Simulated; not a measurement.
Start from CdGa2Se4 (space group I-4, No. 82).

```
CELL_PARAMETERS angstrom
     -2.93405     2.93405     5.48938
      2.93405    -2.93405     5.48938
      2.93405     2.93405    -5.48938
ATOMIC_POSITIONS crystal
  Se 0.39951 0.41032 0.53414
  Se 0.58968 0.12383 0.98919
  Se 0.87617 0.86537 0.46586
  Se 0.13463 0.60049 0.01081
  Ga 0.75000 0.25000 0.50000
  Ga 0.50000 0.50000 0.00000
  Cd 0.00000 0.00000 0.00000
```

Cartesian axes are those of the cell as printed.

Calculations: Kohn–Sham DFT with the PBE functional, run with PAW and 420 eV plane waves, spin-orbit coupling left out.

Strains are applied to the cell and any free atomic positions relax.

One change was made to it. Results:

```tsv
quantity	base	after
energy relative to the base (free energy F)	0 meV/atom	+0.9 meV/atom
band gap	1.34 eV	1.37 eV
pressure (mean of the normal stresses, compression positive)	-0.01 GPa	0.51 GPa
shortest interatomic distance	2.455 Å	2.449 Å
valence-band top at Γ (three highest levels, from the VBM)	0.00, 0.00, -0.08 eV	0.00, 0.00, -0.08 eV
```

Question: Which of these changes matches the shifts?
A) uniaxial strain ε_zz = −1.50 %
B) uniaxial strain ε_zz = −0.75 %
C) uniaxial strain ε_zz = −3.00 %

Answer: A, uniaxial strain ε_zz = −1.50 %. For comparison, the pressure in the other runs: uniaxial strain ε_zz = −0.75 % gives 0.25 GPa; uniaxial strain ε_zz = −3.00 % gives 1.07 GPa.

Whether these cells are dynamically stable was not tested.
